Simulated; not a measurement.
## BaZrO3: biaxial strain −2.40 %, plane normal [001], relaxed out of plane

The parent structure is BaZrO3 in the cubic perovskite structure (space group Pm-3m, No. 221; a = 4.181 Å). Axes: x, y, z lie along the cube axes.

One thing is altered: compressive biaxial strain of 2.40 % in the plane normal to [001], as in epitaxy on a mismatched substrate; the out-of-plane cell vector and the atoms relax.

Computed with PBEsol (plane waves to 420 eV, PAW, without spin-orbit coupling). k-mesh 8×8×8 (Γ-centred); smearing 0.05 eV (Fermi–Dirac).

- Volume per atom = 14.10 Å³ (base 14.61 Å³)
- Shortest interatomic distance = 2.040 Å (base 2.090 Å)
- Energy relative to the base (free energy F) = +21 meV/atom
- Pressure (mean of the normal stresses, compression positive) = 6.65 GPa (base -0.01 GPa)
- Band gap = 3.14 eV (an upper bound: an edge found on the path is not a true extremum; the base alone) (base 3.17 eV)
- Out-of-plane strain = +1.32 %
- Ratio −ε⊥/ε∥ = 0.55
- Mean in-plane stress (compression positive) = +10.0 GPa

Cost of the whole job for the changed cell (relaxation, final SCF and bands): very roughly 40 core-seconds.

No phonon test of stability was made.

The program is a quantum-chemistry and plane-wave code.
